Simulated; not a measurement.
# BP under load (space group R3m): band-edge transport data

```yaml
crystal:
  lattice:
    - [0.00806, 2.26713, 2.26713]
    - [2.26713, 0.00806, 2.26713]
    - [2.26713, 2.26713, 0.00806]
  atoms:
    - { symbol: B, position: [0.00016, 0.00016, 0.00016] }
    - { symbol: P, position: [0.24984, 0.24984, 0.24984] }
```

Level of theory: PBEsol with spin-orbit coupling, rigid bands (plane waves, PAW). Condition of this run: uniaxial stress along [111] of -2 GPa (compression positive) (the target of the relaxation). Cell: cell and atoms relaxed with PBEsol, then loaded as said.

```
Property                                                                                                                                                       Result
---------------------------------------------------------------------------------------------------------------------------------------  ----------------------------
band gap                                                                                                                                                      1.09 eV
electron conductivity mass (300 K, dilute)                                                                                                                    0.33 mₑ
hole conductivity mass (300 K, dilute)                                                                                                                        0.41 mₑ
effective density of states N_c (300 K)                                                                                                                   4.2e19 cm⁻³
effective density of states N_v (300 K)                                                                                                                   1.7e19 cm⁻³
density-of-states mass, electrons                                                                                                                             1.41 mₑ
density-of-states mass, holes                                                                                                                                 0.77 mₑ
Seebeck coefficient, n-type 1e19 cm⁻³, 300 K                                                                                                                -337 μV/K
best n-type power factor at 300 K for τ = 10 fs (cube axis; densities from 1e16 to 1e21 cm⁻³ tried, whether or not they can be reached)  19.8 μW/(cm·K²) at 1e20 cm⁻³
Seebeck coefficient, p-type 1e19 cm⁻³, 300 K                                                                                                                 315 μV/K
best p-type power factor at 300 K for τ = 10 fs (cube axis; densities from 1e16 to 1e21 cm⁻³ tried, whether or not they can be reached)  14.4 μW/(cm·K²) at 1e20 cm⁻³
```

Rigid bands; masses and Seebeck coefficients take one relaxation time τ for all states and one kind of carrier; polarons and phonon drag are left out.
